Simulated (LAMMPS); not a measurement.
LAMMPS 22 Jul 2025, classical MD, BKS: SiO2, 12288 atoms.

```
Quantity                                                                                                   Result
-----------------------------------------------  ----------------------------------------------------------------
task                                                                                                      MD, nve
potential                                                                                                     BKS
copies of the repeat unit                                                                                   8×8×8
shape (slab and sphere leave vacuum in the box)                                                              bulk
steps                                                                                                         200
timestep                                                                                                     1 fs
neighbor skin                                                                                                 2 Å
neigh_modify                                                                            every 1 delay 0 check yes
thermo                                                                                                         50
kspace_style                                                                                                 pppm
pair cutoff                                                                                                   9 Å
newton                                                                                               on (default)
atom_modify sort (bins of 2 Å where set)                                                           1000 (default)
comm_style                                                                                        brick (default)
box                                                                                          58.4 × 58.4 × 58.4 Å
start                                            generated ideal β-cristobalite lattice, warmed in an untimed run
```

All runs start from one configuration, warmed at this fixed volume for 1000 steps under a thermostat at 300 K. The reference run has a mean temperature of 302 K and a mean pressure of -0.5 GPa.

The reference run has kspace_accuracy = 1e-08, kspace_modify order 7; it is not itself proven converged. Single runs; times are not shown.

Settings tried, all else as in the reference:
- kspace_accuracy = 0.1, kspace_modify order 5 diff ik (default)
- kspace_accuracy = 1e-05, kspace_modify order 5 diff ik (default)
- kspace_accuracy = 0.001, kspace_modify order 5 diff ik (default)
- kspace_accuracy = 0.01, kspace_modify order 5 diff ik (default)
- kspace_accuracy = 0.0001, kspace_modify order 5 diff ik (default)
- kspace_accuracy = 1e-06, kspace_modify order 5 diff ik (default)

Problem. Which of these stay within 0.10 meV/atom in energy, 1.0 meV/Å in forces on 48 atoms (largest component) of the reference run?

Solution. Within it: kspace_accuracy = 1e-06, kspace_modify order 5 diff ik (default); kspace_accuracy = 1e-05, kspace_modify order 5 diff ik (default). Outside: kspace_accuracy = 0.0001, kspace_modify order 5 diff ik (default); kspace_accuracy = 0.001, kspace_modify order 5 diff ik (default); kspace_accuracy = 0.01, kspace_modify order 5 diff ik (default); kspace_accuracy = 0.1, kspace_modify order 5 diff ik (default).

| setting | k-space grid | energy against the reference | difference in forces on 48 atoms (largest component) |
|---|---|---|---|
| the reference | 160×160×160 | — | — |
| kspace_accuracy = 1e-06, kspace_modify order 5 diff ik (default) | 135×135×135 | −0.0019 meV/atom | 0.028 meV/Å |
| kspace_accuracy = 1e-05, kspace_modify order 5 diff ik (default) | 80×80×80 | −0.022 meV/atom | 0.23 meV/Å |
| kspace_accuracy = 0.0001, kspace_modify order 5 diff ik (default) | 48×48×48 | −0.24 meV/atom | 3.3 meV/Å |
| kspace_accuracy = 0.001, kspace_modify order 5 diff ik (default) | 30×30×30 | −2.5 meV/atom | 18 meV/Å |
| kspace_accuracy = 0.01, kspace_modify order 5 diff ik (default) | 18×18×18 | −26 meV/atom | 150 meV/Å |
| kspace_accuracy = 0.1, kspace_modify order 5 diff ik (default) | 9×9×9 | −310 meV/atom | 1100 meV/Å |

Total energies are compared; such shifts often cancel in part in energy differences. Energies and forces are those of the first step; by LAMMPS's own estimate the reference reaches a relative force accuracy of 4e-07. The tolerance is a choice made for this comparison.
